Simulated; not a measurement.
Take ZrSe₂ in the CdI2 type structure (space group P-3m1, No. 164; a = 3.7351 Å, c = 6.0315 Å; layered, stacked along the Cartesian z axis) as the base. Axes: x lies along a and z along c of the hexagonal cell.

All numbers come from DFT with PBE-D3(BJ), PAW potentials and a 420 eV plane-wave cutoff, without spin-orbit coupling.

Strains are applied to the cell and any free atomic positions relax; under biaxial strain the out-of-plane vector relaxes too.

One change was made to it. Results:

The shortest interatomic distance drops by 0.002 Å (2.684 Å → 2.682 Å); the band gap is still zero; the pressure (mean of the normal stresses, compression positive) remains 0.0 GPa.

### Question
What was done to the base?
(A) uniaxial strain ε_yy = −1.66 %
(B) strain tensor (xx, yy, zz, yz, xz, xy) = (−2.83, −0.05, +1.48, +1.16, −0.96, −0.37) %
(C) biaxial strain +1.08 %, plane normal [001], relaxed out of plane
(D) tensor shear ε_xy = −0.30 %

### Answer
D, tensor shear ε_xy = −0.30 %. For comparison, the pressure in the other runs: uniaxial strain ε_yy = −1.66 % gives 0.8 GPa; biaxial strain +1.08 %, plane normal [001], relaxed out of plane gives -0.9 GPa; strain tensor (xx, yy, zz, yz, xz, xy) = (−2.83, −0.05, +1.48, +1.16, −0.96, −0.37) % gives 1.1 GPa.

Stability against distortions was not tested. The final runs are not spin-polarised. Gaps under 0.05 eV, about the width of the smearing, are given as zero. A zero or small gap of ZrSe2 can be the functional's error rather than a property of the material.
